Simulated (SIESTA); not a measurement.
# A short convergence ladder for Pt (Fm-3m, 1 atom in the cell)

```xyz
1
Lattice="0.0000 1.9541 1.9541 1.9541 0.0000 1.9541 1.9541 1.9541 0.0000" Properties=species:S:1:pos:R:3 pbc="T T T"
Pt     0.0000     0.0000     0.0000
```

Base method: SIESTA with GGA PBEsol, numerical atomic orbitals DZP, PseudoDojo PBEsol standard norm-conserving potentials (rewritten from UPF to PSML).

Base settings: XC.functional = GGA; XC.authors = PBEsol; potentials = PseudoDojo PBEsol standard; PAO.BasisSize = DZP; PAO.EnergyShift = 0.01 Ry; MeshCutoff = 300 Ry; kgrid.MonkhorstPack = 8 8 8; OccupationFunction = MP; OccupationMPOrder = 0; ElectronicTemperature = 0.1 eV.

**The size of a vacancy's supercell**

On Pt (Fm-3m, 2 atoms in the cell), and larger cells.

Steps: 2 x 1 x 1 supercell, one Pt atom taken out, nothing relaxed; 2 x 2 x 1 supercell, one Pt atom taken out, nothing relaxed; and so on, with the mesh thinned in proportion.

Only quantities that move along the ladder and can be compared are tabulated.

| atoms | unrelaxed vacancy energy (eV) |
|---|---|
| 2 | 1.854 |
| 4 | 1.868 |
| 8 | 1.592 |
| 12 | 1.726 |

Smallest size that holds the unrelaxed vacancy energy within 0.1 eV: not settled: the last two steps still differ by 0.13 eV, over half the tolerance, so the ladder does not show it.

On the base run: the starting cell has typed, rounded lattice constants, without a prior relaxation at this level. Its lattice was rescaled by up to half a per cent. Spin polarisation is off. Values carry the incompleteness of an atom-centred basis.

Left out of this page: 1 run of the series outside the window shown, repeating another row's setting, or not comparable.
